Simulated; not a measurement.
Cell and atoms of amorphous Si18O34 on rock-salt TiN (001): Atoms 1 to 64 are the crystal's; the lateral cell is the crystal's, and c was relaxed. No test for moments was run.

```
Ti16N16O17Si9
1.0
    8.49380     0.00000     0.00000
    0.00000     8.49380     0.00000
    0.00000     0.00000    19.45101
N Ti Si O
32 32 18 34
Direct
  0.26297   0.98616   0.01276
  0.01496   0.23415   0.01284
  0.26677   0.48431   0.01193
  0.01619   0.73265   0.01232
  0.76763   0.98487   0.01170
  0.51666   0.23645   0.01219
  0.76313   0.48791   0.00863
  0.51715   0.74354   0.98875
  0.26798   0.23445   0.12090
  0.01739   0.98486   0.11896
  0.26811   0.73394   0.12034
  0.01696   0.48347   0.11712
  0.76825   0.23497   0.11687
  0.51863   0.98436   0.11768
  0.76620   0.73416   0.11541
  0.51952   0.48493   0.11669
  0.27079   0.98260   0.23157
  0.01984   0.23303   0.23123
  0.27072   0.48233   0.23231
  0.02067   0.73206   0.23079
  0.77089   0.98276   0.22952
  0.52056   0.23260   0.23124
  0.77107   0.48230   0.22857
  0.52241   0.73228   0.22942
  0.27300   0.23188   0.33816
  0.02147   0.97932   0.33607
  0.28315   0.72664   0.34716
  0.02160   0.48415   0.33667
  0.76970   0.23180   0.33464
  0.52424   0.98105   0.33536
  0.77523   0.73153   0.33986
  0.52393   0.48114   0.33699
  0.00465   0.98988   0.01707
  0.26204   0.25070   0.01908
  0.00772   0.47827   0.00067
  0.24956   0.71626   0.01732
  0.53095   0.99599   0.01574
  0.76878   0.23478   0.00794
  0.52400   0.47528   0.01487
  0.78204   0.74082   0.98977
  0.01305   0.23755   0.12120
  0.26833   0.98081   0.12248
  0.01247   0.73081   0.12275
  0.26534   0.48564   0.12431
  0.52281   0.23543   0.11995
  0.76831   0.98016   0.12227
  0.52331   0.73472   0.12329
  0.77061   0.48817   0.12155
  0.02416   0.98758   0.22646
  0.27112   0.23091   0.22737
  0.02183   0.47727   0.22718
  0.27389   0.73423   0.22845
  0.51685   0.98807   0.22684
  0.76896   0.23292   0.22606
  0.51955   0.47664   0.22640
  0.77138   0.73224   0.22748
  0.01681   0.23305   0.34365
  0.26720   0.99066   0.33648
  0.01265   0.73054   0.33144
  0.27124   0.47336   0.33355
  0.52731   0.23035   0.35005
  0.77437   0.98331   0.32973
  0.53789   0.73205   0.33257
  0.77272   0.47999   0.32930
  0.56307   0.88709   0.77693
  0.34363   0.29651   0.84874
  0.25980   0.00230   0.92317
  0.96586   0.22617   0.51659
  0.09039   0.52683   0.83336
  0.13699   0.55923   0.54391
  0.69155   0.20832   0.85904
  0.58945   0.19345   0.52313
  0.41082   0.78234   0.90990
  0.40237   0.40240   0.62928
  0.30082   0.77686   0.44109
  0.31208   0.09553   0.71378
  0.96571   0.85538   0.84924
  0.94429   0.88785   0.56535
  0.96607   0.02190   0.70382
  0.60719   0.83450   0.53325
  0.86881   0.36771   0.73034
  0.64719   0.62540   0.67373
  0.49784   0.50597   0.68634
  0.77781   0.22113   0.52978
  0.82048   0.78572   0.89494
  0.52497   0.31644   0.86788
  0.02764   0.44289   0.76359
  0.04696   0.72482   0.56313
  0.29474   0.17028   0.79029
  0.49979   0.76013   0.46836
  0.63039   0.03513   0.82135
  0.33040   0.24298   0.66240
  0.75528   0.31479   0.79215
  0.54302   0.01410   0.55073
  0.91537   0.20497   0.68902
  0.88344   0.91113   0.64500
  0.08392   0.71748   0.82222
  0.53275   0.21581   0.44414
  0.06931   0.97076   0.90250
  0.47947   0.76511   0.83229
  0.92317   0.96353   0.78195
  0.51157   0.33636   0.56712
  0.79467   0.85834   0.51185
  0.02925   0.39884   0.54459
  0.25916   0.20216   0.91421
  0.27519   0.47200   0.83842
  0.61225   0.71244   0.59893
  0.03428   0.05517   0.54641
  0.22209   0.60015   0.46912
  0.27037   0.52476   0.60144
  0.66954   0.75941   0.73349
  0.01302   0.22740   0.43691
  0.00566   0.47729   0.90446
  0.45078   0.96407   0.71664
  0.79842   0.50358   0.67779
  0.15456   0.99981   0.69370
```

Calculation: PBE, scalar-relativistic without spin-orbit coupling (plane waves to 420 eV, PAW).

The film was packed at random, melted and quenched on the CHGNet potential while the crystal's atoms were held, annealed with the faces free, and all was then relaxed with DFT. O and N atoms were pushed apart under 1.9 Å during the dynamics, to hinder bonds among them. The hot cell started wider than the set density and was brought back towards it in steps. It is the lowest in DFT energy of 8 quenches. It is a model cell: composition and starting density were chosen by hand. No dispersion term was used.

Bonds are counted up to N-N 1.70 Å, N-Ti 2.72 Å, N-Si 2.18 Å, N-O 1.64 Å, Ti-Ti 3.12 Å, Ti-Si 2.78 Å, Ti-O 2.49 Å, Si-Si 2.60 Å, Si-O 1.94 Å, O-O 1.58 Å. Two cations that share two anions don't count as bonded, nor two that share one unless they lie closer than Ti-Ti 3.04 Å, Ti-Si 2.71 Å, Si-Si 2.38 Å.

Q: Which bonds join crystal and film, and how many per nm² of interface (two interfaces a cell)?

A: Ti-O: 6 (4.2 per nm²), N-Si: 3 (2.1 per nm²), Ti-Si: 1 (0.7 per nm²).

Q: Give the coordination and bond lengths of the film's atoms.

A: 
```json
{
 "Mean coordination of Si by anions": "3.72 (1 with 2, 3 with 3, 14 with 4); 3 close contacts or bonds to cations besides",
 "Mean coordination of O": "2.06 (32 with 2, 2 with 3)",
 "Mean Si-O bond": "1.645 Å (spread 0.032 Å, 64 counted)",
 "Mean Si-Si bond": "2.281 Å (spread 0.000 Å, 1 counted)",
 "Bond angle at Si": "mean 108.8°, spread 10.2°",
 "Bond angle at O": "mean 140.3°, spread 17.8°"
}
```

Q: How many Si atoms have 0, 1, 2, 3 and 4 or more oxygen neighbours?

A: 1: 1, 2: 2, 3: 1, 4: 14.
